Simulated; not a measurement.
Start from ScF3 in the ReO3 type structure (space group Pm-3m, No. 221; a = 4.020 Å). Axes: x, y, z lie along the cube axes.

Perturbation: biaxial strain −0.24 %, plane normal [110], relaxed out of plane (Cartesian); in-plane vectors clamped, the third vector and the atoms free.

Levels (PAW): PBEsol (420 eV, no spin-orbit coupling); r2SCAN (500 eV, no spin-orbit coupling).

The geometry is relaxed with PBEsol.

```
Quantity                              Value
--------------------------  ---------------
PBEsol smallest direct gap          6.79 eV
PBEsol gap character        indirect, T → Γ
PBEsol pressure                    0.26 GPa
PBEsol band gap                     6.27 eV
```

With r2SCAN at the same geometry, the smallest direct gap increases by 0.76 eV, from 6.79 eV to 7.55 eV; the gap character stays indirect, T → Γ; the pressure rises by 0.76 GPa (0.26 GPa → 1.02 GPa); the band gap increases by 0.76 eV, from 6.27 eV to 7.03 eV.

Single points use the geometry relaxed with PBEsol. Their cutoffs differ, which shifts pressures a little. No phonon test of stability was made. The base started in R32 and relaxed to Pm-3m at this level. The final runs are not spin-polarised. Labels are those of the standard path for the cell's own space group.
